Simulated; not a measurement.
We look at the strain energy of GaAs, cell A over cell B. The value is E(A) − E(B), in meV per atom.

A: GaAs (wurtzite, P6₃mc), 4 atoms in the cell, strained: lattice held at the given values; this is a cell whose start was taken from, or built on, an entry of a structure database, and that this text hasn't matched to a measured one, k-point mesh 9×9×5 on the run's own vectors.
```
GaAs
1.0
    3.83385     0.00000     0.00000
   -1.91692     3.32021     0.00000
    0.00000     0.00000     6.71783
Ga As
2 2
Cartesian
  0.00000   2.21347   6.75031
  1.91692   1.10674   3.39140
  0.00000   2.21347   2.47999
  1.91692   1.10674   5.83891
```

B: GaAs (wurtzite, P6₃mc), 4 atoms in the cell, strained: lattice held at the given values; this is a cell whose start was taken from, or built on, an entry of a structure database, and that this text hasn't matched to a measured one, k-point mesh 9×9×5 on the run's own vectors.
```
GaAs
1.0
    3.99359     0.00000     0.00000
   -1.99679     3.45855     0.00000
    0.00000     0.00000     6.58611
Ga As
2 2
Direct
  0.33333   0.66667   0.00007
  0.66667   0.33333   0.50007
  0.33333   0.66667   0.37393
  0.66667   0.33333   0.87393
```

Computed with an electronic-structure code (plane waves, PAW), the program's default PAW set, cutoff 420 eV, 500 eV for r2SCAN. The structures are at rest with PBE, within the held lattices; other levels are single points on them. HSE06 runs on coarser k-point meshes, mended by the PBE difference between the two meshes. Neutral cells; Fermi-Dirac smearing of at most 0.05 eV in the solids, energies taken to zero width. The lattices are those relaxed with PBE or held as stated, so at other levels the solids can be strained, which adds to the spread. A dispersion term (D3(BJ), or D4 for r2SCAN) was computed beside these levels and is taken off wherever the name lacks it. The PAW files were made for PBE and serve at the other functionals too. Space groups of crystals are read within 0.01 Å. Nuclei at rest; no vibrational terms.

**Question.** Estimate the value that PBE returns for this input.

**Answer.** 66 meV/atom for A less B, so GaAs (wurtzite, P6₃mc) (B) lies lower.

**Question.** List the value at the remaining levels and say how far they part.

**Answer.** 
```json
[
 {"Method": "r2SCAN", "value (meV/atom)": "44", "less PBE": "-22"},
 {"Method": "HSE06", "value (meV/atom)": "50", "less PBE": "-16"}
]
```

The levels shown span 22 meV/atom, from r2SCAN (44) to PBE (66).

The program is an electronic-structure code.
